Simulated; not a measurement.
## Short convergence ladders for VFe (P4mm, 2 atoms in the cell)

```xyz
2
Lattice="2.9248 0.0000 0.0000 0.0000 2.9248 0.0000 0.0000 0.0000 2.9248" Properties=species:S:1:pos:R:3 pbc="T T T"
V      1.4624     1.4624     1.5124
Fe     0.0000     0.0000     0.0000
```
Moments meant for the start (each program seeds them in its own way; μB, in the order of the atoms V Fe): 2.0 4.0.

Base method: PBEsol, default PAW files made with PBE (plane waves).

Base settings: basis.ecutwfc = 420 eV; kpoints.mp_grid.grid = 11 11 11; hamiltonian.xc = pbesol; hamiltonian.pseudopotentials = {kind: paw} (the program's default PAW files); magnetization.spin_polarized = true; scf.occupations.method = gaussian; scf.occupations.width = 0.1 eV.

The count of work is k-points × plane waves × bands × iterations; it is no time. Core times come from one kind of shared machine, to one figure; runs under 30 s give none.

**The k-point mesh**

Only quantities that move along the ladder and can be compared are tabulated.

The magnetic state is not the same in all runs (site moments differ, or a search went on to a lower state), so steps between rows are not convergence errors alone.

```tsv
kpoints.mp_grid.grid	free energy less the last step's (meV/atom)	pressure (GPa)	largest difference of a force vector from the last step's (eV/Å)	net moment (μB/atom)	count of work / last
2 2 2	669.04	-6.55	0.158	0.477	0.017
3 3 3	-38.44	-20.73	0.263	0.277	0.012
4 4 4	-23.93	-14.42	0.038	0.487	0.021
6 6 6	-6.77	-16.25	0.003	0.402	0.047
8 8 8	-1.35	-16.53	0.001	0.392	0.096
10 10 10	1.31	-16.24	0.003	0.422	0.17
11 11 11	-0.13	-16.31	0.002	0.414	0.17
13 13 13	0.13	-16.29	0.003	0.411	0.25
20 20 20	0.00	-16.26	0.000	0.412	1.0
```

Coarsest kpoints.mp_grid.grid that holds the free energy within 1 meV/atom of the last step, with all finer ones: 11 11 11, at 0.17 of the last step's count of work; the step before is off by 1.3 meV/atom.

Coarsest kpoints.mp_grid.grid that holds the pressure within 0.1 GPa of the last step, with all finer ones: 10 10 10, at 0.17 of the last step's count of work; the step before is off by 0.27 GPa.

Coarsest kpoints.mp_grid.grid that holds the net moment within 0.05 μB/atom of the last step, with all finer ones: 6 6 6, at 0.047 of the last step's count of work; the step before is off by 0.075 μB/atom.

**The k-point mesh at a smearing width of 0.05 eV**

In this ladder: scf.occupations.width = 0.05 eV.

The second cell is the first with its lattice scaled by 0.98.

Only quantities that move along the ladder and can be compared are tabulated.

The magnetic state is not the same in all runs (site moments differ, or a search went on to a lower state), so steps between rows are not convergence errors alone.

| kpoints.mp_grid.grid | free energy less the last step's (meV/atom) | energy of the compressed cell less the first (meV/atom) | pressure (GPa) | largest difference of a force vector from the last step's (eV/Å) | net moment (μB/atom) | count of work / last | core time / last (rough) |
|---|---|---|---|---|---|---|---|
| 4 4 4 | -24.27 | -44.57 | -14.32 | 0.036 | 0.488 | 0.015 | – |
| 5 5 5 | 13.69 | -55.89 | -17.28 | 0.019 | 0.452 | 0.019 | – |
| 6 6 6 | -6.61 | -52.38 | -16.27 | 0.001 | 0.408 | 0.040 | – |
| 8 8 8 | -1.68 | -53.19 | -16.59 | 0.000 | 0.392 | 0.074 | – |
| 12 12 12 | -0.10 | -53.04 | -16.13 | 0.001 | 0.416 | 0.21 | 0.2 |
| 18 18 18 | 0.06 | -53.03 | -16.21 | 0.002 | 0.414 | 0.55 | 0.6 |
| 22 22 22 | 0.00 | -52.90 | -16.17 | 0.000 | 0.414 | 1.0 | 1 |

Coarsest kpoints.mp_grid.grid that holds the free energy within 0.5 meV/atom of the last step, with all finer ones: 12 12 12, at 0.21 of the last step's count of work and about 0.2 of the last step's time; the step before is off by 1.7 meV/atom.

Coarsest kpoints.mp_grid.grid that holds the forces within 0.005 eV/Å of the last step, with all finer ones: 6 6 6, at 0.040 of the last step's count of work; the step before is off by 0.019 eV/Å.

Coarsest kpoints.mp_grid.grid that holds the net moment within 0.01 μB/atom of the last step, with all finer ones: 12 12 12, at 0.21 of the last step's count of work and about 0.2 of the last step's time; the step before is off by 0.021 μB/atom.

The energy difference between the two cells stays within 1 meV/atom of the last step's from 6 6 6 on, the total only from 12 12 12 on: much of the error is common to both cells and cancels.

**The width of Gaussian smearing**

In this ladder: kpoints.mp_grid.grid = 18 18 18.

Narrow widths need finer meshes than wide ones, so the last steps can hold mesh noise.

Only quantities that move along the ladder and can be compared are tabulated; pressure and forces are left out, as mesh noise rules them at narrow widths.

The magnetic state is not the same in all runs (site moments differ, or a search went on to a lower state), so steps between rows are not convergence errors alone.

```tsv
scf.occupations.width	free energy less the last step's (meV/atom)	energy extrapolated to zero width less the last step's (meV/atom)	net moment (μB/atom)	core time / last (rough)
1 eV	-334.20	15.93	0.000	2
0.5 eV	-76.47	1.83	0.347	0.9
0.3 eV	-24.99	0.39	0.392	1
0.1 eV	0.00	0.00	0.413	1
```

Widest scf.occupations.width that holds the energy extrapolated to zero width within 1 meV/atom of the last step, with all finer ones: 0.3 eV; the step before is off by 1.8 meV/atom.

Widest scf.occupations.width that holds the net moment within 0.05 μB/atom of the last step, with all finer ones: 0.3 eV; the step before is off by 0.066 μB/atom.

Widest scf.occupations.width that holds the free energy within 5 meV/atom: not settled: the last two steps still differ by 25 meV/atom, over half the tolerance, so the ladder does not show it.

On the base run: the starting cell comes from a database of computed structures (which also holds hypothetical and non-ambient phases and stackings), without a prior relaxation at this level. Its lattice was rescaled by up to half a per cent. One atom was moved a little off its site on purpose. The magnetic order is the one reached from the typed start; others were not searched systematically. The program warned that a starting moment was not kept. In the base run, with a pressure of about -16 GPa the cell is away from its equilibrium volume at this level. The program's pressure includes its estimate of the finite-basis (Pulay) stress.

Left out of this page: 2 runs of the series outside the window shown, repeating another row's setting, or not comparable.

Keys are those of the program.
